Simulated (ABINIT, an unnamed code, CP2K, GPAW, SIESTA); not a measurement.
**Sc (P6_3/mmc, 2 atoms in the cell) computed with different codes at matched settings**

Self-consistent single point.

```yaml
crystal:
  lattice:
    - [1.65500, -2.86654, 0.00000]
    - [1.65500, 2.86654, 0.00000]
    - [0.00000, 0.00000, 5.27000]
  atoms:
    - { symbol: Sc, position: [0.33333, 0.66667, 0.25000] }
    - { symbol: Sc, position: [0.66667, 0.33333, 0.75000] }
```

Shared settings, as the unnamed code writes them: kpoints.mp_grid.grid = 11 11 6; scf.occupations.method = fermi_dirac; scf.occupations.width = 0.1 eV. Potentials and cutoffs stand in the table.

| code | model | pressure (GPa) | cutoff |
|---|---|---|---|
| unnamed code | LDA (PW92), default PAW files made with PBE | -5.18 | default |
| SIESTA | LDA PW92, numerical atomic orbitals TZP, PseudoDojo LDA standard norm-conserving potentials (rewritten from UPF to PSML) | -5.76 | grid 400 Ry |
| ABINIT | LDA (PW92), norm-conserving pseudopotentials (PseudoDojo nc-sr-04 LDA standard) | -5.19 | 39 Ha |
| GPAW | LDA (Perdew-Wang 92), GPAW PAW datasets LDA (gpaw-data 1.0.1) | -5.14 | 850 eV |
| CP2K | LDA (Pade form), GPW, TZVP-MOLOPT-SR-GTH basis, GTH-PADE potentials (GTH_POTENTIALS) | -5.01 | grid 600 Ry |

The spread over the programs that give each value: pressure within 0.75 GPa.

SIESTA and CP2K use small atom-centred bases, whose incompleteness enters pressures, forces and empty levels differently from a plane-wave cutoff. The unnamed code's pressure is given at a fixed set of plane waves, as the other plane-wave codes print theirs.

The starting cell has typed, rounded lattice constants, without a prior relaxation at this level.

Left out of this page: Elk (not drawn, or without a comparable value).

Keys are those of the unnamed code.
